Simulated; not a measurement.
## Thickness series in Na

Start from Na in the bcc (W type) structure (space group Im-3m, No. 229; a = 4.223 Å). Axes: x, y, z lie along the cube axes.

Free-standing slabs (1 atom(s) a layer) normal to [110] with 15 Å of vacuum; in-plane cell held at bulk.

All numbers come from r2SCAN/PAW, no spin-orbit coupling.

Notes on the quantities. excess energy per area of both faces: slab less bulk energy over the cell's area: twice a surface energy; uncertain by up to 0.09 J/m²; layer's space group: with vacuum.

```json
[
 {"variant": "1 layer", "thickness between the outermost nuclei": "–", "excess energy per area of both faces": "–", "layer's space group": "Cmmm (No. 65)"},
 {"variant": "2 layers", "thickness between the outermost nuclei": "2.94 Å", "excess energy per area of both faces": "0.47 J/m²", "layer's space group": "Cmme (No. 67)"},
 {"variant": "3 layers", "thickness between the outermost nuclei": "5.85 Å", "excess energy per area of both faces": "?", "layer's space group": "Cmmm (No. 65)"},
 {"variant": "4 layers", "thickness between the outermost nuclei": "8.81 Å", "excess energy per area of both faces": "0.47 J/m²", "layer's space group": "Cmme (No. 67)"},
 {"variant": "5 layers", "thickness between the outermost nuclei": "11.76 Å", "excess energy per area of both faces": "0.5 J/m²", "layer's space group": "Cmmm (No. 65)"},
 {"variant": "6 layers", "thickness between the outermost nuclei": "14.65 Å", "excess energy per area of both faces": "0.5 J/m²", "layer's space group": "Cmme (No. 67)"},
 {"variant": "7 layers", "thickness between the outermost nuclei": "17.65 Å", "excess energy per area of both faces": "0.5 J/m²", "layer's space group": "Cmmm (No. 65)"}
]
```

Fill in the withheld entries from the trend.


- 3 layers, excess energy per area of both faces: 0.48 J/m²

The excess energy carries the mismatch between the slab's and the bulk's meshes. Whether these cells are dynamically stable was not tested.
